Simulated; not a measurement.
**Effective masses and thermopower of zinc-blende AlN under load (space group R3m)**

Input:

```
AlN
1.0
    0.01779     2.18718     2.18718
    2.18718     0.01779     2.18718
    2.18718     2.18718     0.01779
Al N
1 1
Cartesian
  0.00259   0.00259   0.00259
  1.09544   1.09544   1.09544
```

All values below come from PBE with spin-orbit coupling, rigid bands (plane waves, PAW). Condition of this run: biaxial stress in (111) of 4.5 GPa (compression positive) (the target of the relaxation). Cell: cell and atoms relaxed with PBEsol, then loaded as said.

| Item | Result |
|---|---|
| band gap | 3.28 eV |
| electron conductivity mass (300 K, dilute) | 0.38 mₑ |
| hole conductivity mass (300 K, dilute; mean over directions, much heavier along [111] than across it) | 1.39 mₑ |
| effective density of states N_c (300 K) | 1.7e19 cm⁻³ |
| effective density of states N_v (300 K) | 2.9e20 cm⁻³ |
| density-of-states mass, electrons | 0.78 mₑ |
| density-of-states mass, holes | 5.2 mₑ |
| Seebeck coefficient, n-type 1e19 cm⁻³, 300 K | -269 μV/K |
| best n-type power factor at 300 K for τ = 10 fs (along a cubic axis; densities from 1e16 to 1e21 cm⁻³ tried, whether or not they can be reached) | 7.7 μW/(cm·K²) at 1e20 cm⁻³ |
| Seebeck coefficient, p-type 1e19 cm⁻³, 300 K | 517 μV/K |

Rigid bands; masses and Seebeck coefficients take one relaxation time τ for all states and one kind of carrier; polarons and phonon drag are left out. Geometry: cell and atoms relaxed with PBEsol.

The R3m symmetry comes from the load on zinc-blende AlN (space group No. 216 when unloaded). Zinc blende is a metastable form of AlN; the one stable at room temperature and pressure is wurtzite (space group No. 186).
